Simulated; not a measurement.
A bare Fe wire along [110], 15 atoms a period, stretched and compressed along its axis from its relaxed period of 3.848 Å, atoms relaxed at each length.

These are PBE (plane waves to 420 eV, PAW) values and carry that method's errors. Mesh 1×1×16. Collinear spin, started with parallel moments, and moments remain. It repeats along c; a and b span vacuum. An idealised model, cut from the bulk lattice. Symmetry and one short period hold its shape; lower forms weren't sought. No Hubbard term is applied. Fermi–Dirac width 0.05 eV. Buckling under compression is shut out by symmetry and the short period. Energies are free energies at a Fermi–Dirac width of 0.05 eV, from the unstrained cell.

| strain (%) | energy (meV a period) | axial force (nN) |
|---|---|---|
| -3.0 | +29 | -0.76 |
| -1.5 | +8 | -0.42 |
| 0.0 | 0 | 0.00 |
| +1.5 | +9 | +0.51 |
| +3.0 | +37 | +1.06 |
| +6.0 | +162 | +2.47 |

The slope of the force at zero strain is 31 nN.
